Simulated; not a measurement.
## How the lattice constant a of InF3 (R-3c, No. 167; structure not from a measured cell) moves with the method

No measured value is used here.

```json
[
 {"level (code)": "LDA", "value (Å)": "5.084"},
 {"level (code)": "PBE", "value (Å)": "5.589"},
 {"level (code)": "PBEsol", "value (Å)": "5.407"},
 {"level (code)": "PBE-D3(BJ)", "value (Å)": "5.340"},
 {"level (code)": "PBE-D4", "value (Å)": "5.312"},
 {"level (code)": "r²SCAN", "value (Å)": "5.304"},
 {"level (code)": "r²SCAN-D4", "value (Å)": "5.209"},
 {"level (code)": "r²SCAN+rVV10", "value (Å)": "5.128"}
]
```

LDA, PBE, PBEsol, PBE-D3(BJ), PBE-D4, r²SCAN, r²SCAN-D4, r²SCAN+rVV10: the relaxation could not lower the start's symmetry, so the cell can be a saddle point above a distorted one. The program's density-functional and Hartree–Fock values are scalar-relativistic unless marked +SOC, with PAW data made under PBE.

The program is a quantum-chemistry and plane-wave code.
